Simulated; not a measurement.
**The (100) surface of bcc Ta in its 1x1 cell**

These are PBE (plane waves to 420 eV, PAW) values and carry that method's errors.

Slab: 5 atoms, 6.6 Å thick at the start (thin: gaps and levels are the slab's own); k 8x8x1, smearing 0.1 eV, dipole-corrected; all atoms relaxed; start symmetry kept, larger cells not searched; no spin, no spin-orbit, no U.

- work function of the top face = 3.76 eV
- energy released by relaxation = 0.36 eV
- cost = about 2.0 core-minutes (a rough figure)
